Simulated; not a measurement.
A user runs the unnamed code on a (100) slab of FeO (cut from a parent of space group no. 225; 8 atoms in the cell) and asks whether the run is sound. The aim is a self-consistent single point with DFT, PBE, plane waves, default PAW files.

Cell that was meant: a = 3.0399 Å, b = 4.2991 Å, c = 16.3936 Å, α = 90.00°, β = 90.00°, γ = 135.00°.

Part of the input:

Unnamed-code input:
```yaml
    - [-3.039913, 3.039913, 0.000000]
    - [0.000000, 0.000000, 16.393600]
  atoms:
    - { symbol: Fe, position_ang: [0.000000, 0.000000, 7.131200] }
    - { symbol: Fe, position_ang: [-1.519956, 1.519956, 4.999999] }
    - { symbol: Fe, position_ang: [0.000000, 0.000000, 11.393601] }
    - { symbol: Fe, position_ang: [-1.519956, 1.519956, 9.262400] }
    - { symbol: O, position_ang: [0.000000, 0.000000, 4.999999] }
    - { symbol: O, position_ang: [-1.519956, 1.519956, 7.131200] }
    - { symbol: O, position_ang: [0.000000, 0.000000, 9.262400] }
[...]
  xc: pbe
  pseudopotentials:
    kind: paw
scf:
  occupations:
    method: gaussian
    width: 0.05
```

Log, with long lists cut:

```
WARN dft: RAYON_NUM_THREADS=1 ignored (pool sized by the plan → 1); use --threads N
Pseudopotentials: kind: paw
   [... lines left out ...]
Symmetry: 16 space group operations
Space group: P4/nmm (ITA 129), of the structure as read, at distance tolerance 5.3e-5 Å
k-points: 21 of 121
Initial density: superposition of atomic densities (neutral atoms: chi_scale 0, normalization atom), corrected by the library's trained network
Initial wavefunctions: pseudopotential atomic-orbital guess
Eigensolver: davidson
Functional: x = pbe(κ = 0.804, μ = 0.2195149727645171), c = pbe(β = 0.06672455060314922)
SCF iter   1: F=—  HF=-20181.852174 eV  |F-HF|=—  |Δ(HF+E_count)|=         —  Δρ=7.68e-2  dr2=1.98e1  ethr=1.77e-3  ⟨swp⟩=7.1  Hψ=4202  notcnv=0
all-band conjugate gradients solve this SCF's bands
preconditioner: auto → LDOS
SCF iter   2: F=—  HF=-20181.920504 eV  |F-HF|=—  |Δ(HF+E_count)|=   6.83e-2  Δρ=7.97e-2  dr2=1.10e1  ethr=1.77e-3  ⟨swp⟩=2.2  Hψ=1430  notcnv=0  defer=16
   [... lines left out ...]
SCF iter  14: F=—  HF=-20181.708187 eV  |F-HF|=—  |Δ(HF+E_count)|=   5.77e-8  Δρ=4.74e-5  dr2=5.79e-6  ethr=2.34e-9  ⟨swp⟩=1.4  Hψ=1106  notcnv=0  defer=15  recentre
SCF iter  15: F=—  HF=-20181.708187 eV  |F-HF|=—  |Δ(HF+E_count)|=   1.90e-7  Δρ=2.66e-5  dr2=9.74e-7  ethr=2.34e-9  ⟨swp⟩=1.4  Hψ=1131  notcnv=0  defer=15
SCF iter  16: F=-20181.708187 eV  HF=-20181.708187 eV  |F-HF|=7.10e-8  |Δ(HF+E_count)|=   4.42e-8  Δρ=6.68e-6  dr2=5.91e-8  ethr=1.14e-10  ⟨swp⟩=9.2  Hψ=4481  notcnv=0
SCF 1 converged in 16 iterations: F = -20181.708187 eV  dr2 = 5.91e-8
Free energy (F): -20181.708187 eV
Internal energy: -20181.654484 eV  (E = F + TS)
E sigma→0 (E₀):  -20181.681335 eV
Entropy (-TS):   -0.053703 eV (-6.713 meV/atom)
Fermi energy:    5.542660 eV
--- Forces (eV/Å), atoms counted from 1 ---
  atom   1  Fe    -0.00000000     0.00000000    -0.51503350
  atom   2  Fe    -0.00000000     0.00000000     0.91909960
  atom   3  Fe     0.00000000     0.00000000    -0.91909960
  atom   4  Fe     0.00000000     0.00000000     0.51503350
  atom   5  O      0.00000000     0.00000000     0.82854089
  atom   6  O      0.00000000     0.00000000    -0.15994523
  atom   7  O     -0.00000000     0.00000000     0.15994523
  atom   8  O     -0.00000000     0.00000000    -0.82854089
--- Stress (GPa, compression-positive) ---
      -17.684582       0.000000       0.000000
        0.000000     -17.684582       0.000000
        0.000000       0.000000     -10.303305
  P = ⅓ Tr σ = -15.2242 GPa (-152.242 kbar)
  The stress holds the Pulay correction. Without it, at fixed plane waves, as pw.x and ABINIT print it: P = -15.5703 GPa
```

### Question
Is this run sound? If not, what is wrong?

### Answer
The run is not sound. The fault is no spin polarisation for a cell with magnetic atoms. A run without spin cannot form moments, so any exchange energy of the magnetic state is missed. To fix it, switch spin polarisation on and give starting moments. The run converged in 16 iterations without an error; against the sound input the largest force goes from 0.72 to 0.92 eV/Å and the net moment of 2.00 μB/atom is absent without spin.

The sound input it was made from differs as follows (other fixes are possible):
```diff
-    - { symbol: Fe, position_ang: [0.000000, 0.000000, 7.131200] }
-    - { symbol: Fe, position_ang: [-1.519956, 1.519956, 4.999999] }
-    - { symbol: Fe, position_ang: [0.000000, 0.000000, 11.393601] }
-    - { symbol: Fe, position_ang: [-1.519956, 1.519956, 9.262400] }
+    - { symbol: Fe, position_ang: [0.000000, 0.000000, 7.131200], spin: 4.0 }
+    - { symbol: Fe, position_ang: [-1.519956, 1.519956, 4.999999], spin: 4.0 }
+    - { symbol: Fe, position_ang: [0.000000, 0.000000, 11.393601], spin: 4.0 }
+    - { symbol: Fe, position_ang: [-1.519956, 1.519956, 9.262400], spin: 4.0 }
+magnetization:
+  spin_polarized: true
```

With that input, the run converged in 13 iterations: free energy E − TS -20187.717 eV (on another set of PAW files than the run without spin, so the two total energies should not be subtracted); Fermi level (on the code's own zero) 6.17 eV; pressure averaged over the cell with its vacuum -2.54 GPa; largest force (vector length) 0.717 eV/Å; size of the cell's spin moment 16.02 μB (DFT, PBE, plane waves, PAW files).

On the sound input: the starting cell comes from a database of computed structures (which also holds hypothetical and non-ambient phases and stackings), without a prior relaxation at this level. The slab is cut from that crystal, and its faces are unrelaxed. Its lattice was rescaled in the plane by a random factor within 2.5 % of one. The magnetic order is ferromagnetic, as reached from the typed start, whereas bulk FeO is antiferromagnetic at low temperature; other orders were not searched systematically.

These are the values that this program gave, and no reference: magnetic slabs can end in a higher state.
